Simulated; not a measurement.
Input and output of a self-consistent single point for Y₂O₃ (Ia-3, 40 atoms in the cell) (unnamed code)

Method of the run: PBE, PAW files (plane waves; the unnamed code).

Input:

Unnamed-code input:
```yaml
crystal:
  lattice:
    - [-5.38416800, 5.38416800, 5.38416800]
    - [5.38416800, -5.38416800, 5.38416800]
    - [5.38416800, 5.38416800, -5.38416800]
  atoms:
    - { symbol: Y, position_ang: [2.69208400, 2.69208400, 2.69208400] }
    - { symbol: Y, position_ang: [-2.69208400, 2.69208400, 2.69208400] }
    - { symbol: Y, position_ang: [2.69208400, 2.69208400, -2.69208400] }
    - { symbol: Y, position_ang: [2.69208400, -2.69208400, 2.69208400] }
    - { symbol: Y, position_ang: [5.02342874, -0.00000000, 2.69208400] }
    - { symbol: Y, position_ang: [0.36073926, 0.00000000, 8.07625200] }
    - { symbol: Y, position_ang: [2.69208400, 5.02342874, -0.00000000] }
    - { symbol: Y, position_ang: [8.07625200, 0.36073926, -0.00000000] }
    - { symbol: Y, position_ang: [0.00000000, 2.69208400, 5.02342874] }
    - { symbol: Y, position_ang: [0.00000000, 8.07625200, 0.36073926] }
    - { symbol: Y, position_ang: [0.36073926, 5.38416800, 2.69208400] }
    - { symbol: Y, position_ang: [5.02342874, 5.38416800, -2.69208400] }
    - { symbol: Y, position_ang: [2.69208400, 0.36073926, 5.38416800] }
    - { symbol: Y, position_ang: [-2.69208400, 5.02342874, 5.38416800] }
    - { symbol: Y, position_ang: [5.38416800, 2.69208400, 0.36073926] }
    - { symbol: Y, position_ang: [5.38416800, -2.69208400, 5.02342874] }
    - { symbol: O, position_ang: [4.20503521, 1.64647857, 4.12642636] }
    - { symbol: O, position_ang: [6.56330079, 3.73768943, 4.12642636] }
    - { symbol: O, position_ang: [1.17913279, 1.64647857, 6.64190964] }
    - { symbol: O, position_ang: [-1.17913279, 3.73768943, 6.64190964] }
    - { symbol: O, position_ang: [4.12642636, 4.20503521, 1.64647857] }
    - { symbol: O, position_ang: [4.12642636, 6.56330079, 3.73768943] }
    - { symbol: O, position_ang: [6.64190964, 1.17913279, 1.64647857] }
    - { symbol: O, position_ang: [6.64190964, -1.17913279, 3.73768943] }
    - { symbol: O, position_ang: [1.64647857, 4.12642636, 4.20503521] }
    - { symbol: O, position_ang: [3.73768943, 4.12642636, 6.56330079] }
    - { symbol: O, position_ang: [1.64647857, 6.64190964, 1.17913279] }
    - { symbol: O, position_ang: [3.73768943, 6.64190964, -1.17913279] }
    - { symbol: O, position_ang: [1.17913279, 3.73768943, 1.25774164] }
    - { symbol: O, position_ang: [-1.17913279, 1.64647857, 1.25774164] }
    - { symbol: O, position_ang: [4.20503521, 3.73768943, -1.25774164] }
    - { symbol: O, position_ang: [6.56330079, 1.64647857, -1.25774164] }
    - { symbol: O, position_ang: [1.25774164, 1.17913279, 3.73768943] }
    - { symbol: O, position_ang: [1.25774164, -1.17913279, 1.64647857] }
    - { symbol: O, position_ang: [-1.25774164, 4.20503521, 3.73768943] }
    - { symbol: O, position_ang: [-1.25774164, 6.56330079, 1.64647857] }
    - { symbol: O, position_ang: [3.73768943, 1.25774164, 1.17913279] }
    - { symbol: O, position_ang: [1.64647857, 1.25774164, -1.17913279] }
    - { symbol: O, position_ang: [3.73768943, -1.25774164, 4.20503521] }
    - { symbol: O, position_ang: [1.64647857, -1.25774164, 6.56330079] }
basis:
  ecutwfc: 420.0
kpoints:
  mp_grid: { grid: [3, 3, 3] }
hamiltonian:
  xc: pbe
  pseudopotentials: { paw: { folder: ./paw }, kind: paw }
scf:
  occupations: { method: cold, width: 0.272 }
output:
  forces: true
  eigenvalues: true
  stress: true
```

Output (repeated stretches shortened):

```
WARN dft: RAYON_NUM_THREADS=1 ignored (pool sized by the plan → 1); use --threads N
Pseudopotentials: kind: paw
Pseudopotential: Y, paw, valence charge 11
Pseudopotential: O, paw, valence charge 6
Crystal: 40 atoms, lattice volume = 624.332 Å³
Basis set: ecut = 420 eV, 12113 PW (Γ), exchange–correlation on 128×128×128 points (8 copies of the dense FFT grid, shifted against one another)
Bands: 200, of which v1, the nominal top of the filled ones, is band 160 counted from 1 (159 counted from 0)
Symmetry: 24 space group operations
Space group: Ia-3 (ITA 206), of the structure as read, at distance tolerance 8.5e-5 Å
k-points: 4 of 27
Initial density: superposition of atomic densities (chi_scale 0.1, normalization cell, long waves kept (reshape's long-wave potential 0.00 eV rms))
Initial wavefunctions: pseudopotential atomic-orbital guess
Eigensolver: davidson
Functional: x = pbe(κ = 0.804, μ = 0.2195149727645171), c = pbe(β = 0.06672455060314922)
SCF iter   1: F=—  HF=-75283.911025 eV  |F-HF|=—  |Δ(HF+E_count)|=         —  Δρ=4.49e-2  dr2=1.57e1  ethr=3.10e-3  ⟨swp⟩=5.0  Hψ=2694  notcnv=0
all-band conjugate gradients solve this SCF's bands
preconditioner: auto → Resta (q_TF=auto, 2.441 Å⁻¹)
SCF iter   2: F=—  HF=-75281.700715 eV  |F-HF|=—  |Δ(HF+E_count)|=    2.21e0  S|Δr|=    0.00e0  Δρ=2.57e-2  dr2=5.71e0  ethr=3.10e-3  ⟨swp⟩=3.0  Hψ=1483  notcnv=0  defer=139
SCF iter   3: F=—  HF=-75281.034685 eV  |F-HF|=—  |Δ(HF+E_count)|=   6.66e-1  S|Δr|=    0.00e0  Δρ=5.02e-3  dr2=1.42e-1  ethr=1.78e-3  ⟨swp⟩=3.2  Hψ=1553  notcnv=0  defer=139
SCF iter   4: F=—  HF=-75281.151386 eV  |F-HF|=—  |Δ(HF+E_count)|=   1.17e-1  S|Δr|=    0.00e0  Δρ=4.98e-3  dr2=1.27e-1  ethr=4.44e-5  ⟨swp⟩=2.0  Hψ=1107  notcnv=0  defer=139
SCF iter   5: F=—  HF=-75281.130506 eV  |F-HF|=—  |Δ(HF+E_count)|=   2.09e-2  S|Δr|=    0.00e0  Δρ=7.81e-4  dr2=3.03e-3  ethr=3.95e-5  ⟨swp⟩=2.0  Hψ=1044  notcnv=0  defer=139
SCF iter   6: F=—  HF=-75281.138190 eV  |F-HF|=—  |Δ(HF+E_count)|=   7.68e-3  S|Δr|=    0.00e0  Δρ=1.18e-4  dr2=8.74e-5  ethr=9.48e-7  ⟨swp⟩=2.0  Hψ=1272  notcnv=0  defer=139
SCF iter   7: F=—  HF=-75281.139397 eV  |F-HF|=—  |Δ(HF+E_count)|=   1.21e-3  S|Δr|=    0.00e0  Δρ=2.69e-5  dr2=5.15e-6  ethr=2.73e-8  ⟨swp⟩=2.0  Hψ=1340  notcnv=0  defer=139
SCF iter   8: F=—  HF=-75281.139411 eV  |F-HF|=—  |Δ(HF+E_count)|=   1.31e-5  S|Δr|=    0.00e0  Δρ=5.26e-6  dr2=2.82e-7  ethr=1.61e-9  ⟨swp⟩=2.0  Hψ=1213  notcnv=0  defer=139
SCF iter   9: F=-75281.139411 eV  HF=-75281.139411 eV  |F-HF|=2.13e-8  |Δ(HF+E_count)|=   3.43e-7  S|Δr|=    0.00e0  Δρ=1.31e-6  dr2=1.37e-8  ethr=3.13e-11  ⟨swp⟩=13.0  Hψ=4109  notcnv=0
SCF 1 converged in 9 iterations: F = -75281.139411 eV  dr2 = 1.37e-8
SCF converged after 9 iterations
Stability not checked (fill_not_monotonic)
Free energy (F): -75281.139411 eV
Harris-Foulkes:  -75281.139411 eV  (|F-HF|=2.13e-8)
Internal energy: -75281.139411 eV  (E = F + TS)
E sigma→0 (E₀):  -75281.139411 eV
Fermi energy:    9.698946 eV
Step filling:    the computed levels leave a gap of 4.0170 eV = 14.8 smearing widths
--- Per-component energies (eV) ---
  E_band       = -1699.714757
  E_kinetic    = 9116.921122
  E_local      = -17729.059912  (includes V_loc(G=0)·N_el)
  E_nonlocal   = 1657.424160
  E_hartree    = 6206.004711
  E_xc         = -4613.871108
  E_vxc        = -5528.137259  (∫ρ·V_xc dr)
  E_paw        = -48941.310227  (= ΣΔE_a)
  E_vpaw       = -1628.890948  (= ΣTr[D̂ρ^β])
  E_aug_tail   = 0.018898  (compensation charges beyond the density's cutoff)
  E_ewald      = -20977.267055
  E_smearing   = 0.000000  (= −TS)
  E_closure    = 0.000000  (closes the sum)
  Σ components = -75281.139411   (vs F -75281.139411, Δ=0.00e0)
--- Forces (eV/Å), atoms counted from 1 ---
  atom   1  Y     -0.00000000     0.00000000    -0.00000000
  atom   2  Y     -0.00000000    -0.00000000    -0.00000000
  atom   3  Y      0.00000000    -0.00000000     0.00000000
  atom   4  Y     -0.00000000    -0.00000000     0.00000000
  atom   5  Y     -0.12967708     0.00000000     0.00000000
  atom   6  Y      0.12967708     0.00000000     0.00000000
   [... 29 lines left out ...]
  atom  36  O     -0.32181469     0.16989470    -0.04786752
  atom  37  O      0.04786752     0.32181469     0.16989470
  atom  38  O     -0.04786752     0.32181469    -0.16989470
  atom  39  O      0.04786752    -0.32181469    -0.16989470
  atom  40  O     -0.04786752    -0.32181469     0.16989470
  max |Σ_I F_I| component: 3.89e-16 eV/Å
--- Stress (GPa, compression-positive) ---
       -3.923753      -0.000000      -0.000000
       -0.000000      -3.923753       0.000000
       -0.000000      -0.000000      -3.923753
  P = ⅓ Tr σ = -3.9238 GPa (-39.238 kbar)
  The stress holds the Pulay correction. Without it, at fixed plane waves, as pw.x and ABINIT print it: P = -4.1815 GPa
--- Band table (eV) ---
  k-point 0: bands = ["-32.3321", "-32.3271", "-32.3271", "-32.3271", "-32.1370", "-32.1173", "-32.1173", "-32.1057", "-32.1057", "-32.1057", "-32.1051", "-32.1051", "-32.1051", "-32.0872", "-32.0872", "-32.0824", "-13.1115", "-13.1115", "-13.1115", [...]
  k-point 1: bands = ["-32.3306", "-32.3280", "-32.3273", "-32.3273", "-32.1329", "-32.1226", "-32.1183", "-32.1151", "-32.1110", "-32.1073", "-32.1003", "-32.0966", "-32.0956", "-32.0899", "-32.0875", "-32.0840", "-13.0578", "-13.0510", "-13.0313", [...]
  k-point 2: bands = ["-32.3287", "-32.3287", "-32.3286", "-32.3271", "-32.1261", "-32.1254", "-32.1254", "-32.1177", "-32.1076", "-32.1076", "-32.0979", "-32.0979", "-32.0928", "-32.0880", "-32.0880", "-32.0867", "-13.0277", "-13.0277", "-12.9798", [...]
  k-point 3: bands = ["-32.3296", "-32.3284", "-32.3284", "-32.3265", "-32.1294", "-32.1230", "-32.1217", "-32.1156", "-32.1138", "-32.1106", "-32.0970", "-32.0956", "-32.0925", "-32.0896", "-32.0872", "-32.0853", "-13.0567", "-13.0239", "-13.0212", [...]
```

The run converged in 9 iterations.

The starting cell was generated: these elements placed on a structure prototype, without a prior relaxation. It is the cubic bixbyite structure, the stable form of Y₂O₃ at ambient conditions. Its lattice was rescaled by a random factor within 2.5 % of one. With a pressure of about -4 GPa the cell is away from its equilibrium volume at this level. The unnamed code's pressure includes its estimate of the finite-basis (Pulay) stress.

Cost on one core of a shared machine: roughly 40 s.
